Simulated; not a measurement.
**Effect of biaxial strain +2.50 %, plane normal [111], relaxed out of plane on KTaO3**

The parent structure is KTaO3 in the cubic perovskite structure (space group Pm-3m, No. 221; a = 3.985 Å). Axes: x, y, z lie along the cube axes.

Perturbation: biaxial strain +2.50 %, plane normal [111], relaxed out of plane (Cartesian); in-plane vectors clamped, the third vector free. Symmetry holds every atom on its site in the R-3m cell, so polar displacements were excluded.

The values are results of plane-wave PAW DFT at the PBEsol level (unnamed code 420 eV), scalar-relativistic without spin-orbit coupling, not measurements. Γ-centred 8×8×8 mesh, Fermi–Dirac width 0.05 eV.

```tsv
quantity	base	changed	shift
volume per atom	12.66 Å³	13.04 Å³	+0.385 Å³
space group	Pm-3m (No. 221)	R-3m (No. 166)	–
energy relative to the base (free energy F)	0 meV/atom	+17 meV/atom	+17 meV/atom
pressure (mean of the normal stresses, compression positive)	0.00 GPa	-5.72 GPa	-5.72 GPa
band gap	2.14 eV	1.94 eV	-0.20 eV
gap character	–	indirect, T → Γ	–
smallest direct gap	2.75 eV	2.48 eV	-0.27 eV
electron mass	–	0.48 mₑ out of plane, 0.36 mₑ in plane (at Γ)	–
out-of-plane strain	–	-1.92 %	–
ratio −ε⊥/ε∥	–	0.77	–
mean in-plane stress (compression positive)	–	-8.6 GPa	–
```

Cost of the whole job for the changed cell (relaxation, final SCF and bands): roughly 40 core-seconds.

With Ta present, leaving out spin-orbit coupling can change the band edges. Masses are band curvatures over ±0.01 Å⁻¹ around the edge. Whether these cells are dynamically stable was not tested. Labels are those of the standard path for the cell's own space group.
